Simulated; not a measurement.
```xyz
1
Lattice="-1.4462 1.4462 1.4462 1.4462 -1.4462 1.4462 1.4462 1.4462 -1.4462" Properties=species:S:1:pos:R:3 pbc="T T T"
V      0.0000     0.0000     0.0000
```

These are PBEsol, DFPT electron-phonon coupling, linearised Boltzmann equation (plane waves, PAW, scalar-relativistic) values and carry that method's errors. Condition of this run: hydrostatic pressure 15 GPa (the target of the relaxation). Geometry: relaxed with this functional, without spin-orbit coupling, then loaded as said.

### Question
Predict λ, the logarithmic mean phonon energy and the superconducting Tc for μ* = 0.10 referred to 23 meV.

### Answer
λ = 1.47, ħω_log = 17.1 meV, Tc 26 K from the anisotropic Eliashberg equations. μ* is a chosen number, and Tc is 28 K at 0.08 and 19.6 K at 0.16.

A metal at this level (no band gap). The phonons are harmonic. Spin-orbit coupling is left out. Spin fluctuations, which work against superconductivity with these elements, are left out. For metals of groups 4 to 10, Tc at these values of μ* can lie well above the measured one. The self-energy correction of the phonons between q points moved λ by 2 %. The squared frequency of the phonon mode least converged on the k mesh is uncertain by 11 %. The run warned that the eigensolver left some states short of its tolerance. Halving the electron mesh (40x40x40) moves the coupling by up to 2 %, Tc by up to 2 %. Smearing 0.20 eV; phonons on a 7x7x7 q mesh, which this run doesn't test.

Treated as nonmagnetic (a ferromagnetic start lost its moment, other orders weren't tried): V (Im-3m).
